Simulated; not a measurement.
**A computed series for Li: response to strain**

Base system: Li in the bcc (W type) structure (space group Im-3m, No. 229; relaxed with 0.1 eV smearing).

```
Li
1.0
   -1.71714     1.71714     1.71714
    1.71714    -1.71714     1.71714
    1.71714     1.71714    -1.71714
Li
1
Cartesian
  0.00000   0.00000   0.00000
```

Cartesian axes are those of the cell as printed.

Strains are applied to the cell and any free atomic positions relax; under biaxial strain the out-of-plane vector relaxes too.

Computed with an electronic-structure code, PBEsol, PAW, cutoff 420 eV, scalar-relativistic without spin-orbit coupling.

Notes on the quantities. energy relative to the base: free energy F.

| biaxial strain, plane normal [111], relaxed out of plane (%) | energy relative to the base (meV/atom) |
|---|---|
| -2.5 | 2.6 |
| -2.08 | 1.8 |
| -1.67 | ? |
| -1.25 | 0.6 |
| -0.83 | 0.3 |
| -0.42 | 0.1 |
| 0 | 0.0 |

Task: Fit ΔE = Aε² + Bε³ (ε in %) to the rows shown and predict the withheld row.

Result: Least squares on the printed values gives A = 0.393 and B = -0.0095 meV/atom (largest residual 0.0 meV/atom); this predicts 1.1 meV/atom, and the run gives 1.1 meV/atom, in agreement.

Stability against distortions was not tested.
